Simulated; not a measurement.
# (Ga,Si)(P,Si) alloys, zinc blende start, 32-atom cells

Cells and atoms relaxed. Order is among the sites of one mixed sublattice, not between bonded neighbours (0 random, negative unlike neighbours favoured); row 4 is an ordered arrangement. Sheared cells and those that changed their type are left out. Enthalpies are against end members in the zinc blende type.

Method: PBE (plane waves to 420 eV, PAW). Spin–orbit coupling is left out; PBE gaps are too small against experiment. Gaps are read on the 3×3×3 k-mesh of the 32-atom cell, which can miss the band edges and so give too large a PBE gap (pure Si: 0.75 eV on this mesh).

| site fractions | space group | order in the first shell | volume (Å³/atom) | mixing enthalpy (meV a site of the first mixed sublattice) | PBE gap (eV) |
|---|---|---|---|---|---|
| (1) Ga 0.250, Si 0.750, P 0.250, Si 0.750 | P1 | -0.06 | 20.56 | 131 | 0.38 |
| (2) Ga 0.500, Si 0.500, P 0.500, Si 0.500 | P1 | -0.08 | 20.70 | 271 | 0.13 |
| (3) Ga 0.500, Si 0.500, P 0.500, Si 0.500 | P1 | 0.00 | 20.69 | 250 | 0.17 |
| (4) Ga 0.500, Si 0.500, P 0.500, Si 0.500 | P1 | -0.33 | 20.67 | 226 | 0.33 |
| (5) Ga 0.500, Si 0.500, P 0.500, Si 0.500 | P1 | -0.12 | 20.67 | 182 | 0.41 |
| (6) Ga 0.625, Si 0.375, P 0.625, Si 0.375 | P1 | -0.07 | 20.77 | 248 | 0.32 |
| (7) Ga 0.875, Si 0.125, P 0.875, Si 0.125 | P1 | -0.05 | 20.83 | 53 | … |

Task: Fill in the missing entries.

Result: 
- (7) Ga 0.875, Si 0.125, P 0.875, Si 0.125, PBE gap (eV): 1.12
